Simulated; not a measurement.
The reference is Zr in the hcp (Mg type) structure (space group P6_3/mmc, No. 194; relaxed with 0.1 eV smearing).

```xyz
2
Lattice="3.2443 0.0000 0.0000 -1.6222 2.8097 0.0000 0.0000 0.0000 5.1580" Properties=species:S:1:pos:R:3 pbc="T T T"
Zr     1.6222     0.9366     3.8685
Zr     0.0000     1.8731     1.2895
```

Cartesian axes are those of the cell as printed.

All numbers come from r2SCAN (plane waves to 500 eV, PAW, no SOC).

For the base:

| Item | Result |
|---|---|
| Shortest interatomic distance | 3.187 Å |

Now apply this change: biaxial strain −3.00 %, plane normal [001], relaxed out of plane (Cartesian); in-plane vectors clamped, the third vector and the atoms free.

Problem. Predict the new shortest interatomic distance.

Solution. The shortest interatomic distance falls by 0.040 Å, from 3.187 Å to 3.147 Å.

Problem. What does the calculation give for the out-of-plane strain after the change?

Solution. The out-of-plane strain is +2.52 %.

No phonon test of stability was made. The final runs are not spin-polarised.

The program is a quantum-chemistry and plane-wave code.
